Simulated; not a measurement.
Base system: Pt in the fcc (Cu type) structure (space group Fm-3m, No. 225; a = 3.972 Å; relaxed with 0.1 eV smearing). Axes: x, y, z lie along the cube axes.

Method: Kohn–Sham DFT with the PBE functional, run with PAW and 420 eV plane waves, spin-orbit coupling left out.

One thing is altered: the cell is stretched by 1.50 % along z with no lateral relaxation; the atoms relax in the strained cell.

Task: What does the calculation give for the energy relative to the base after the change?

Result: The energy rises by 3.3 meV/atom.

Task: Predict the new stress.

Result: The stress (xx, yy, zz, yz, xz, xy; compression positive) amounts to (-3.1, -3.1, -4.4, 0.0, 0.0, 0.0) GPa.

No phonon test of stability was made. The final runs are not spin-polarised.
